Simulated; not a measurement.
Consider CsBrF (space group I4/mmm, No. 139; a = 4.3046 Å, c = 19.9931 Å; a cell from a computed database, its experimental status unchecked).

Calculations: DFT with r2SCAN, PAW potentials and a 500 eV plane-wave cutoff, without spin-orbit coupling, earlier PAW set.

Before the change:

| Property | Value |
|---|---|
| Band gap | 2.88 eV |
| Lattice parameter a | 4.305 Å |
| Gap character | indirect, S → M |
| Smallest direct gap | 2.95 eV |
| c/a ratio | 4.645 |

Modification: every Cs is replaced by Ba; the structure is relaxed again.

Tabulated Pauling electronegativity and covalent radius: Cs 0.79, 2.44 Å; Ba 0.89, 2.15 Å.

Q: How does this affect the band gap, lattice parameter a, gap character, smallest direct gap and c/a ratio?

A: The band gap goes up by 0.39 eV to 3.27 eV; the lattice parameter a falls by 0.4363 Å (4.305 Å → 3.868 Å); the gap character becomes indirect, from a point on the M–S line close to S → M (base: indirect, S → M); the smallest direct gap increases by 0.36 eV, from 2.95 eV to 3.31 eV; the c/a ratio rises by 1.386 (4.645 → 6.031).

No phonon test of stability was made. The I4/mmm phase of BaBrF relaxed here is hypothetical; the known compound BaFBr has the PbFCl (matlockite) structure, P4/nmm, so these values are not those of the real material. BaBrF kept the space group I4/mmm but changed shape markedly on relaxing: the Br–Br bond of CsBrF (2.39 Å) is broken, so the changes above reflect a change of bonding and not only the size of the cation.
